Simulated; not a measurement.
A working input for SmCu₂ (Imma, 6 atoms in the cell) (DFT, PBEsol, plane waves, default PAW files made with PBE):

Input:
```yaml
# SmCu2
crystal:
  lattice:
    - [-2.161830, 3.464400, 3.667935]
    - [2.161830, -3.464400, 3.667935]
    - [2.161830, 3.464400, -3.667935]
  atoms:
    - { symbol: Sm, position_ang: [2.161830, 1.732200, -0.289620], spin: 5.0 }
    - { symbol: Sm, position_ang: [0.000000, 1.732200, 3.957555], spin: 5.0 }
    - { symbol: Cu, position_ang: [2.161830, 0.352676, 2.451648] }
    - { symbol: Cu, position_ang: [-0.000000, 3.111724, 1.216287] }
    - { symbol: Cu, position_ang: [2.161830, 3.111724, 2.451648] }
    - { symbol: Cu, position_ang: [-0.000000, 0.352676, 1.216287] }
kpoints:
  mp_grid: { grid: [6, 6, 6] }
hamiltonian:
  xc: pbesol
  pseudopotentials: { kind: paw }
magnetization:
  spin_polarized: true
scf:
  occupations: { method: cold, width: 0.1 eV }
output:
  forces: true
  eigenvalues: true
  stress: true
```

The run converged in 28 iterations: free energy E − TS (on the zero of these files) -42645.2593 eV; Fermi level (on the code's own zero) 14.25 eV; pressure -0.57 GPa; largest force (vector length) 0.112 eV/Å; size of the cell's spin moment 12.05 μB. Each of these slips is then made, one at a time:

(1)
```diff
-  mp_grid: { grid: [6, 6, 6] }
+  mp_grid: { grid: [1, 1, 1] }
```

(2)
```diff
-    - { symbol: Sm, position_ang: [2.161830, 1.732200, -0.289620], spin: 5.0 }
-    - { symbol: Sm, position_ang: [0.000000, 1.732200, 3.957555], spin: 5.0 }
-    - { symbol: Cu, position_ang: [2.161830, 0.352676, 2.451648] }
-    - { symbol: Cu, position_ang: [-0.000000, 3.111724, 1.216287] }
-    - { symbol: Cu, position_ang: [2.161830, 3.111724, 2.451648] }
-    - { symbol: Cu, position_ang: [-0.000000, 0.352676, 1.216287] }
+    - { symbol: Sm, position_ang: [0.210521, 0.460519, 0.750001], spin: 5.0 }
+    - { symbol: Sm, position_ang: [0.789479, 0.539483, 0.249999], spin: 5.0 }
+    - { symbol: Cu, position_ang: [0.385100, 0.834200, 0.550902] }
+    - { symbol: Cu, position_ang: [0.614900, 0.165803, 0.449098] }
+    - { symbol: Cu, position_ang: [0.783300, 0.834200, 0.949100] }
+    - { symbol: Cu, position_ang: [0.216700, 0.165803, 0.050900] }
```

(3)
```diff
+  max_iter: 4
```

Q: Predict the outcome of each change.

A: 
(1) A single k-point for a small metallic cell. The run converged in 54 iterations without an error; against the sound input the free energy rises by 285 meV/atom, the pressure goes from -0.57 to -5.03 GPa, the largest force goes from 0.112 to 0.428 eV/Å and the size of the net moment goes from 2.01 to 2.48 μB/atom.

(2) Fractional and Cartesian coordinates mixed up. The run ended without a result after 17 iterations.
```
refused after 17 iterations: one_centre_occupation = 4.26e0 (threshold 2.00e0); read on the Cu atom at site 3 (counted from 0), in its partial waves of l = 1. The loop had accepted its state. The figure is how many electrons the atom's PAW partial-wave expansion lays in one spin orbital inside its sphere. Of a state that the partial waves describe, [...]
```

(3) An iteration limit that is too low. The run ended unconverged after 4 iterations.
```
did not converge after 4 iterations: dr2 = 1.04e4 (threshold 1.00e-7), under the density mixer `msr1`, which `scf.mixing.algorithm: auto` chose by the deck's other keys (type `scf.mixing.algorithm: msr1` to keep it); raise `scf.max_iter`, which need not help a stalled SCF, or adjust the mixing (`scf.mixing`) or, under a smearing, its width (`scf.oc [...]
```

The starting cell comes from a database of computed structures (which also holds hypothetical and non-ambient phases and stackings), without a prior relaxation at this level. The magnetic order is the one reached from the typed start; others were not searched systematically. With U or open f shells several self-consistent states can exist. The f electrons are in the valence without U or exact exchange, which can misplace them near the Fermi level. Spin-orbit terms, which matter for f shells, are left out. The program's pressure includes its estimate of the finite-basis (Pulay) stress.

Left out of this page: 4 runs of the series with a known weakness of the program.
